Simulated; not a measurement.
A thermal frame of free sheet of monolayer 1H MoSe2, cell Mo20Se40, with vacuum along z, from MD with PBE, large-core Se at 900 K. DFT level: PBE, large-core Se (plane waves, PAW).

```json
{
  "plane_wave_cutoff": "420 eV",
  "k-points": "Γ only",
  "Fermi-Dirac width": "0.078 eV",
  "spin": "not polarised; no spin-orbit coupling"
}
```

A check of the k-sampling: on the last frame of the same run a denser mesh moved the PBE, large-core Se forces by 0.021 eV/Å rms and the free energy by 6 meV/atom.

```xyz
60
Lattice="13.2796 0.0000 0.0000 -8.2997 14.3756 0.0000 0.0000 0.0000 16.3378" Properties=species:S:1:pos:R:3 pbc="T T T"
Se     1.8146     1.0935     9.8987
Se     1.7374     1.1528     6.3426
Mo    -0.0193     2.0246     8.2793
Se    -0.0728     3.9698    10.0751
Se    -0.1652     3.9674     6.6642
Mo    -1.6778     4.9236     8.3954
Se    -1.7514     7.0250    10.0878
Se    -1.7702     6.7019     6.7704
Mo    -3.4566     7.7481     8.2302
Se    -3.4711     9.6418    10.0270
Se    -3.6574     9.6239     6.3372
Mo    -5.1003    10.5401     8.3798
Se    -5.2123    12.5586     9.9731
Se    -4.9395    12.2475     6.6067
Mo    -6.5793    13.6251     8.1240
Se     4.9719     1.0297     9.9516
Se     5.0063     0.8980     6.5616
Mo     3.4731     1.9483     8.1577
Se     3.3640     3.8883     9.9156
Se     3.2587     4.0380     6.6138
Mo     1.5907     5.0200     8.2242
Se     1.6885     6.9060     9.8965
Se     1.4939     6.8141     6.4890
Mo    -0.0675     7.6170     8.3442
Se    -0.1984     9.6398     9.8019
Se    -0.2226     9.6804     6.5833
Mo    -1.9413    10.5626     8.2290
Se    -1.6161    12.3527     9.8571
Se    -1.9280    12.3291     6.5282
Mo    -3.4429    13.4146     8.3158
Se     8.0746     0.9219     9.8549
Se     8.4006     0.9188     6.5952
Mo     6.5998     1.8020     8.1457
Se     6.5167     3.8593    10.0145
Se     6.5617     3.8039     6.6028
Mo     5.0604     4.8768     8.2718
Se     4.9548     6.7917     9.8440
Se     4.9431     6.8298     6.3946
Mo     3.3509     7.8129     8.1901
Se     3.2405     9.8357     9.8310
Se     3.2208     9.7836     6.5343
Mo     1.5260    10.5775     8.3033
Se     1.6811    12.6355     9.7390
Se     1.6011    12.5435     6.5747
Mo    -0.1671    13.4064     8.0699
Se    11.5880     1.0244    10.0598
Se    11.7197     1.1647     6.4241
Mo     9.9943     1.9465     8.4200
Se     9.6956     3.9712     9.9984
Se     9.8895     3.9404     6.7412
Mo     8.0891     4.8010     8.2371
Se     8.2017     6.6708     9.9488
Se     8.3057     6.8012     6.5432
Mo     6.6031     7.7165     8.1357
Se     6.3658     9.6750    10.0700
Se     6.6264     9.8011     6.6394
Mo     4.9701    10.6597     8.1463
Se     4.9043    12.5691     9.7634
Se     4.9077    12.5852     6.4069
Mo     3.3940    13.6041     8.1512
```

Forces from the machine-learned potential CHGNet 0.3.0 on some atoms (eV/Å):

```
atom              Fx Fy Fz
----  --------------------
Se5    0.607 -0.110 -0.007
Se28    -0.886 0.879 0.561
Se31    1.134 -0.252 0.469
Se34   0.204 -0.594 -0.593
Mo36  -1.151 -0.004 -0.456
Se37     0.106 0.473 0.133
Se43   -0.467 -0.059 0.567
Se44   0.240 -0.248 -0.466
Mo51     0.730 0.430 0.709
Se56  -0.027 -1.306 -1.196
```

Q: Give the DFT forces on the same atoms (eV/Å), the Kohn-Sham gap at the supercell's Γ point.

A: 
| atom | Fx Fy Fz |
|---|---|
| Se5 | 0.842 0.072 0.073 |
| Se28 | -1.096 1.227 0.553 |
| Se31 | 1.562 -0.509 0.393 |
| Se34 | 0.424 -0.719 -0.831 |
| Mo36 | -2.226 0.146 -0.973 |
| Se37 | 0.223 0.439 0.204 |
| Se43 | -0.752 -0.176 0.451 |
| Se44 | 0.376 -0.518 -0.333 |
| Mo51 | 1.526 0.732 0.852 |
| Se56 | -0.159 -1.582 -1.296 |
- Kohn-Sham gap at the supercell's Γ point = 1.23 eV
